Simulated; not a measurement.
**A computed series for InSb: response to strain**

Consider InSb in the zinc blende structure (space group F-43m, No. 216; a = 6.5561 Å). Axes: x, y, z lie along the cube axes.

Strains are applied to the cell and any free atomic positions relax.

Level of theory: r2SCAN, scalar-relativistic without spin-orbit coupling.

Candidates:
(a) tensor shear ε_xy = +1.14 %
(b) tensor shear ε_xy = +1.43 %
(c) tensor shear ε_xy = +0.57 %
(d) tensor shear ε_xy = +1.71 %

Notes on the quantities. energy relative to the base: free energy F.

Problem. Order them by energy relative to the base, highest first.

Solution. (d) tensor shear ε_xy = +1.71 % (+3.8 meV/atom), (b) tensor shear ε_xy = +1.43 % (+2.6 meV/atom), (a) tensor shear ε_xy = +1.14 % (+1.7 meV/atom), (c) tensor shear ε_xy = +0.57 % (+0.4 meV/atom)

No phonon test of stability was made. The final runs are not spin-polarised.
